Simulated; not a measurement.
**A short convergence ladder for BW₂ (I4/mcm, 6 atoms in the cell)**

```
CELL_PARAMETERS angstrom
     -2.76967     2.76967     2.37102
      2.76967    -2.76967     2.37102
      2.76967     2.76967    -2.37102
ATOMIC_POSITIONS crystal
  B  0.25000 0.25000 0.00000
  B  0.75000 0.75000 0.00000
  W  0.67031 0.82969 0.50000
  W  0.32969 0.17031 0.50000
  W  0.82969 0.32969 0.15938
  W  0.17031 0.67031 0.84062
```

Base method: LDA (PW92), default PAW files made with PBE (plane waves).

Base settings: basis.ecutwfc = 30.9 Ry; kpoints.mp_grid.grid = 9 9 9; hamiltonian.xc = lda; hamiltonian.pseudopotentials = {kind: paw} (the program's default PAW files); scf.occupations.method = gaussian; scf.occupations.width = 0.0073 Ry.

Core times come from one kind of shared machine, to one figure; runs under 30 s give none.

**Zone-centre phonons against the cutoff**

In this ladder: phonons.method = dfpt.

The mesh stays at the base's, so the ladder's end is converged at best in this setting alone.

Frequencies are those of the unrelaxed cell, without the LO-TO term of polar crystals. Negative values stand for imaginary frequencies: from 21.7 Ry on, this cell is unstable to a zone-centre distortion at this level and volume, which the 15.4 Ry run misses.

Only quantities that move along the ladder and can be compared are tabulated.

```csv
basis.ecutwfc,highest zone-centre frequency (cm⁻¹),lowest optical frequency (cm⁻¹),core time / last (rough)
15.4 Ry,527.8,51.5,0.3
21.7 Ry,574.5,-62.7,0.4
26.1 Ry,572.0,-72.9,0.7
30.9 Ry,571.1,-68.2,1
```

Coarsest basis.ecutwfc that holds the lowest optical frequency within 10 cm⁻¹ of the last step, with all finer ones: 21.7 Ry, at about 0.4 of the last step's time; the step before is off by 120 cm⁻¹.

Coarsest basis.ecutwfc that holds the highest zone-centre frequency within 2 cm⁻¹ of the last step, with all finer ones: 26.1 Ry; the step before is off by 3.4 cm⁻¹.

On the base run: the starting cell comes from a database of computed structures (which also holds hypothetical and non-ambient phases and stackings), without a prior relaxation at this level. Its lattice was rescaled by up to half a per cent. Spin polarisation is off. In the base run, with a pressure of about -6 GPa the cell is away from its equilibrium volume at this level.

Keys are those of the program.
